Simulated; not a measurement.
**Zn(O,Se): Zn16O13Se3**

A 32-atom cell of Zn(O,Se) started in the wurtzite structure, site fractions O 0.812, Se 0.188, short-range order -0.03 among the nearest mixed sites of the first mixed sublattice (0 is random, a negative value favours unlike neighbours), space group Cm at the end.

The mixing enthalpy is taken against the end members in the wurtzite type (which need not be the stable form of ZnSe), relaxed in the same cell and mesh.

All values below come from PBE (plane waves to 420 eV, PAW). No spin–orbit coupling; PBE gaps are too small against experiment. Its k-point mesh 4×4×2, Fermi–Dirac width 0.01 eV.

- volume per atom = 14.02 Å³
- O–Zn bonds (within 1.22 times the sum of covalent radii) = 2.038 Å on average, from 1.977 to 2.109 (52)
- Se–Zn bonds (within 1.22 times the sum of covalent radii) = 2.374 Å on average, from 2.351 to 2.434 (12)
- mixing enthalpy per site of the mixed sublattice = 211 meV
- departure of the mean lattice parameter from Vegard's line = under 0.15 %, inside the noise of the relaxations
- PBE gap over the mesh and listed points off it = closed or nearly so

```
CELL_PARAMETERS angstrom
      6.86630     0.00000     0.00000
     -3.43315     5.88853     0.00935
      0.00000     0.01740    11.09990
ATOMIC_POSITIONS crystal
  Zn 0.15009 0.30017 0.96361
  Zn 0.16180 0.32360 0.49914
  Zn 0.19396 0.88115 0.03188
  Zn 0.15940 0.83148 0.49175
  Zn 0.64828 0.29657 0.00710
  Zn 0.66589 0.33178 0.50451
  Zn 0.68718 0.88115 0.03188
  Zn 0.67207 0.83148 0.49175
  Zn 0.35572 0.16036 0.27151
  Zn 0.33256 0.15540 0.74290
  Zn 0.34743 0.69486 0.26840
  Zn 0.33329 0.66658 0.70522
  Zn 0.80464 0.16036 0.27151
  Zn 0.82285 0.15540 0.74290
  Zn 0.82983 0.65965 0.25268
  Zn 0.83374 0.66749 0.72103
  Se 0.16400 0.32800 0.18238
  O  0.15988 0.31977 0.68217
  O  0.17118 0.83894 0.21059
  O  0.16232 0.83407 0.67041
  O  0.66216 0.32433 0.19611
  O  0.66325 0.32651 0.68447
  O  0.66776 0.83894 0.21059
  O  0.67175 0.83407 0.67041
  O  0.33849 0.16734 0.44916
  O  0.33998 0.16509 0.92893
  O  0.33297 0.66594 0.44961
  Se 0.34595 0.69191 0.92068
  O  0.82885 0.16734 0.44916
  O  0.82511 0.16509 0.92893
  O  0.82969 0.65938 0.43691
  Se 0.83791 0.67582 0.93972
```
